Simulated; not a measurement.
```
BP
1.0
    0.00000     2.22508     2.22508
    2.22508     0.00000     2.22508
    2.22508     2.22508     0.00000
P B
1 1
Direct
  0.25000   0.25000   0.25000
  0.00000   0.00000   0.00000
```

Dynamical quadrupoles are not included, which affects long acoustic waves in this non-centrosymmetric crystal. The pressure is 5 GPa. The structure is held there; whether it is the stable one at that pressure was not tested.

### Question
What linear thermal expansion coefficient does quasi-harmonic lattice dynamics on DFT at the LDA level give at 500 K, and what isobaric heat capacity per mole of formula units and Grüneisen parameter?

### Answer
α = 4.0 × 10⁻⁶ K⁻¹; C_P = 39.7 J/(mol K); γ = 0.77. No phase change or melting is allowed for: the numbers belong to this structure as given.
